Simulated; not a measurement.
# Al2Au, response to strain

Start from Al₂Au (space group Fm-3m, No. 225; a = 6.061 Å; relaxed with 0.1 eV smearing). Axes: x, y, z lie along the cube axes.

Strains are applied to the cell and any free atomic positions relax; under biaxial strain the out-of-plane vector relaxes too; under stress the whole cell relaxes.

Level of theory: PBE, without spin-orbit coupling.

Notes on the quantities. energy relative to the base: free energy F; pressure: mean of the normal stresses, compression positive.

```tsv
variant	energy relative to the base	pressure	volume per atom
base	0 meV/atom	0.0 GPa	18.56 Å³
biaxial strain +3.40 %, plane normal [110], relaxed out of plane	+19 meV/atom	-2.9 GPa	19.10 Å³
isotropic strain +4.98 %	+111 meV/atom	-10.5 GPa	21.47 Å³
uniaxial strain ε_xx = −0.40 %	+0.1 meV/atom	0.4 GPa	18.48 Å³
uniaxial strain ε_zz = −2.56 %	+5.6 meV/atom	2.9 GPa	18.08 Å³
uniaxial strain ε_zz = +1.66 %	+2.1 meV/atom	-1.7 GPa	18.86 Å³
uniaxial stress, 2 GPa tension along z	+3.6 meV/atom	–	18.68 Å³
```

A biaxial case was relaxed in a doubled cell and then solved in the primitive one. Beyond what the load breaks, stability against distortions was not tested.
